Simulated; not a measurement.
LaN (model structure, started from the HgO type, Fm-3m, No. 225, 6 atoms in the cell) was calculated with PBEsol (PAW).

Settings: plane-wave cutoff 520 eV, 12×12×4 k mesh (along the axes of the cell as run), Fermi–Dirac smearing 0.01 eV, scalar-relativistic PAW data made under PBE.

Cell (relaxed at this level):

Space group Fm-3m (No. 225); a = 5.2530 Å, b = 5.2530 Å, c = 5.2530 Å, α = 90.00°, β = 90.00°, γ = 90.00°

```
atom  site  symmetry       x       y       z
----  ----  --------  ------  ------  ------
La      4b      m-3m  0.5000  0.5000  0.5000
N       4a      m-3m  0.0000  0.0000  0.0000
```
(The calculation used a cell of 6 atoms; values per cell refer to that cell.)

Task: What does this level give for the Γ–Γ gap and bulk modulus B0?

Result: 
* **Γ–Γ gap**: 3.19 eV
* **bulk modulus B0**: 129 GPa

Note: the bulk modulus is −V dP/dV from two relaxed cells at ±2 % in volume.

Spin–orbit coupling is not included; it can close the smallest gap of 0.03 eV.

Static lattice: no zero-point or thermal effects.

A model structure was made by putting elements into a prototype or built by hand; here it ended with the formula and space group of a phase in our tables.
